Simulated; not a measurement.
A stack in vacuum: GaN-ML (2×2) on PtSe2 (√3×√3), twisted by 210.0° (PtSe2 octahedral (1T); GaN-ML a predicted or substrate-bound sheet, here free; layers strained to one cell).

All values below come from PBE+D3(BJ) (plane waves to 420 eV, PAW). No spin–orbit coupling; PBE gaps are too small against experiment. Its k-point mesh 6×6×1, Fermi–Dirac width 0.01 eV. A dipole correction is on.

Task: Predict its spacing, binding, gap and band alignment.

Result: The gap between facing atomic planes comes out as 3.19 Å. The step of the vacuum level across the stack (top less bottom) is -0.12 eV and the in-plane strain of GaN-ML against the same sheet relaxed alone comes out as +0.1 %. The interaction energy of the frozen layers comes out as -23.2 meV/Å² and the interaction energy without the D3 term at this geometry is +1.8 meV/Å². The PBE gap over the mesh and listed points off it is 1.30 eV, the valence and conduction edges under the vacuum level of the lower face is 5.49 and 4.19 eV and the valence and conduction offsets, upper less lower, from the shift of the potential inside the sheets is +0.13 and +0.85 eV. The pair of offsets from the separate layers' vacuum levels is +0.45 and +1.17 eV. The alignment comes out as type II (staggered).
